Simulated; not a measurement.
Al vacancy (V_Al) in CuAl2 (I4/mcm) (start: the Al site; 48-site cell, 4×4×4 shifted sampling), charge 0. Method: PBE, PAW (plane waves to 420 eV).

```
Property                                   Result
--------------------------------  ---------------
total energy of the defect cell   -122671.8616 eV
total energy of the perfect cell  -123210.7441 eV
μ(Al) in fcc Al, atoms added −1      -537.5045 eV
Δμ(Al), Al-rich                          0.000 eV
```

Question: Work out the formation energy.

Answer: E_f = E(defect) − E(perfect) − Σ n μ = 538.882 − (537.505) = 1.38 eV.
